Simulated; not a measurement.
Input:

End structure of F on the unreconstructed (001) (indexed on the two-atom tetragonal cell) surface of TiAl (top plane Al), one in a 1x1 cell, started at the site 'bridge Al-Al (span 2.8 Å)':

```
CELL_PARAMETERS angstrom
      2.82550     0.00000     0.00000
      0.00000     2.82550     0.00000
      0.00000     0.00000    27.50000
ATOMIC_POSITIONS crystal
  Al 0.00000 0.00000 0.35580
  Ti 0.50000 0.50000 0.42511
  Al 0.00000 0.00000 0.49949
  Ti 0.50000 0.50000 0.57343
  Al 0.00000 0.00000 0.64662
  F  0.00000 0.50000 0.69251
```

Set-up: 6 atoms, 7.9 Å thick at the start under the adsorbate (thin: gaps and levels are the slab's own); mesh 10x10x1; 0.1 eV smearing; dipole correction on; 2 atoms held, the rest relaxed; symmetry of the start imposed; no spin, no spin-orbit, no U, no dispersion correction.

A negative energy means that adsorption releases energy.

### Question
Estimate the shift of the top vacuum level against the bottom one, relative to the same slab when clean, that PBE returns for this input.

### Answer
1.01 eV

### Question
Predict the adsorption energy against ½ F2(g) from PBE.

### Answer
-4.43 eV

### Question
What change of the work function does PBE give?

### Answer
1.05 eV
